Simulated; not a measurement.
By LDA and PBEsol, the system below comes out a metal.

Consider the following.

```yaml
crystal:
  lattice:
    - [2.91677, 0.00000, 0.00000]
    - [-1.45838, 2.52599, 0.00000]
    - [1.45838, 0.84200, 2.38153]
  atoms:
    - { symbol: V, position: [0.00000, 0.00000, 0.00000] }
    - { symbol: N, position: [0.00000, 0.50000, 0.50000] }
```

Space group of this cell: Fm-3m, rock salt. The cell is taken as given; by PBEsol its mean pressure is -12.0 GPa.

The current runs along the normal of the first two printed vectors, the (111) plane. All runs by the program, plane waves and PAW, without spin-orbit coupling; the base is PBEsol.

```json
[
 {"run": "base", "mean pressure (GPa)": "-12.0", "G/A, both spins (10¹⁵ S/m²)": "1.93"},
 {"run": "all lengths scaled by 0.98", "mean pressure (GPa)": "8.2", "G/A, both spins (10¹⁵ S/m²)": "2.00"},
 {"run": "all lengths scaled by 1.02", "mean pressure (GPa)": "-27.1", "G/A, both spins (10¹⁵ S/m²)": "1.86"},
 {"run": "lda in place of pbesol", "mean pressure (GPa)": "-19.5", "G/A, both spins (10¹⁵ S/m²)": "1.93"},
 {"run": "lengths across the current scaled by 0.98, ions clamped", "mean pressure (GPa)": "0.9", "G/A, both spins (10¹⁵ S/m²)": "1.95"},
 {"run": "lengths across the current scaled by 1.02, ions clamped", "mean pressure (GPa)": "-22.5", "G/A, both spins (10¹⁵ S/m²)": "1.86"},
 {"run": "lengths along the current scaled by 0.97, ions clamped", "mean pressure (GPa)": "-2.5", "G/A, both spins (10¹⁵ S/m²)": "1.95"},
 {"run": "lengths along the current scaled by 1.03, ions clamped", "mean pressure (GPa)": "-20.0", "G/A, both spins (10¹⁵ S/m²)": "(withheld)"}
]
```

Complete the blanks.


- lengths along the current scaled by 1.03, ions clamped, G/A, both spins (10¹⁵ S/m²): 1.84
